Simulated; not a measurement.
AlP under load (space group Imm2), r2SCAN with spin-orbit coupling, rigid bands. Condition of this run: uniaxial stress along [110] of 1 GPa (compression positive) (the target of the relaxation). Band gap 1.85 eV, N_c = 1.30e19 cm⁻³ and N_v = 2.72e19 cm⁻³ at 300 K, conductivity masses along x (a = (-0.01, 2.73, 2.75) Å; b = (2.73, -0.01, 2.75) Å; c = (2.72, 2.72, 0.00) Å) of 0.372 mₑ (electrons) and 0.571 mₑ (holes). Take k_BT = 0.02585 eV.

**Question.** What thermal injection velocity √(2k_BT/πm) limits a ballistic channel along x?

**Answer.** 8.82e6 cm/s for electrons and 7.12e6 cm/s for holes, a ratio of √(m_h/m_e) = 1.24, for dilute carriers.

**Question.** A film of it is 3 nm thick, with its normal along x. Estimate the confinement energies in an infinite well.

**Answer.** ħ²π²/(2m t²) = 0.376 eV·nm²/(m/mₑ × t²) gives 112 meV for electrons and 73.2 meV for holes, so the gap would widen to about 2.04 eV. Finite barriers and nonparabolic bands lower this, and with several valleys or bands the heaviest mass along the normal sets the lowest level, not this average.

**Question.** What built-in voltage has an abrupt junction with N_A = 1e17 and N_D = 1e17 cm⁻³, all dopants ionised?

**Answer.** V_bi = E_g/e − (k_BT/e) ln(N_c N_v/(N_A N_D)) = 1.85 − 0.02585 × 10.47 = 1.58 V, for the computed gap.

Rigid bands with the computed gap; masses take one relaxation time for all states.
